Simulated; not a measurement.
Start from WC (space group Pm-3m, No. 221; a = 4.1850 Å; NbO-type, three W and three C atoms per cell; a hypothetical phase, not in the database extracts checked).

One thing is altered: cell and atoms relaxed at a pressure of 1.5 GPa.

Levels (PAW): PBEsol (420 eV, without spin-orbit coupling); PBEsol+SOC (420 eV, noncollinear with spin-orbit coupling).

The geometry is relaxed with PBEsol.

| Item | Result |
|---|---|
| PBEsol pressure | 1.5 GPa |

With PBEsol+SOC at the same geometry, the pressure shrinks by 0.5 GPa (1.5 GPa → 1.0 GPa).

Single points use the geometry relaxed with PBEsol. The spin-orbit shifts are approximate. Load acts through the strain it causes; cell and atoms are relaxed under it. No phonon test of stability was made. The runs without spin-orbit coupling are not spin-polarised.
